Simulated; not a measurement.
Effect of C → Au on C

Start from C in the diamond structure (space group Fd-3m, No. 227; a = 3.572 Å).

Perturbation: Au takes the place of C on all its sites; the structure is relaxed again.

Method: PBE (plane waves to 420 eV, PAW, without spin-orbit coupling), earlier PAW set. k-mesh 13×13×13 (Γ-centred); smearing 0.05 eV (Fermi–Dirac), for the changed cell.

```json
{
 "density": "11.18 g/cm³ (base 3.50 g/cm³)",
 "lattice_parameter_a": "6.162 Å (base 3.572 Å)",
 "space_group": "Fd-3m (No. 227) (base Fd-3m (No. 227))",
 "shortest_interatomic_distance": "2.668 Å (base 1.547 Å)",
 "band_gap": "zero (base 4.13 eV)"
}
```

Final structure:

```yaml
crystal:
  lattice:
    - [0.00000, 3.08103, 3.08103]
    - [3.08103, 0.00000, 3.08103]
    - [3.08103, 3.08103, 0.00000]
  atoms:
    - { symbol: Au, position: [0.00000, 0.00000, 0.00000] }
    - { symbol: Au, position: [0.25000, 0.25000, 0.25000] }
```

Stability against distortions was not tested. As relaxed here, Au is a hypothetical phase, not in the database extracts checked.

The program is a code for electronic structure.
